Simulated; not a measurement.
**A computed series for Mg2Sn: response to strain**

The reference is Mg₂Sn (space group Fm-3m, No. 225; a = 6.8176 Å; relaxed with 0.1 eV smearing). Axes: x, y, z lie along the cube axes.

Strains are applied to the cell and any free atomic positions relax; under biaxial strain the out-of-plane vector relaxes too; under stress the whole cell relaxes.

The values are results of PBE, no spin-orbit coupling, not measurements.

Candidates:
(a) biaxial strain +2.64 %, plane normal [111], relaxed out of plane
(b) biaxial strain +3.52 %, plane normal [111], relaxed out of plane
(c) uniaxial stress, 3 GPa tension along z
(d) uniaxial strain ε_zz = −0.19 %
(e) biaxial strain −3.56 %, plane normal [001], relaxed out of plane

Notes on the quantities. energy relative to the base: free energy F.

### Question
Order them by energy relative to the base, highest first.

### Answer
(e) biaxial strain −3.56 %, plane normal [001], relaxed out of plane (+18 meV/atom), (b) biaxial strain +3.52 %, plane normal [111], relaxed out of plane (+17 meV/atom), (c) uniaxial stress, 3 GPa tension along z (+13 meV/atom), (a) biaxial strain +2.64 %, plane normal [111], relaxed out of plane (+9.6 meV/atom), (d) uniaxial strain ε_zz = −0.19 % (0.0 meV/atom)

Beyond what the load breaks, stability against distortions was not tested.
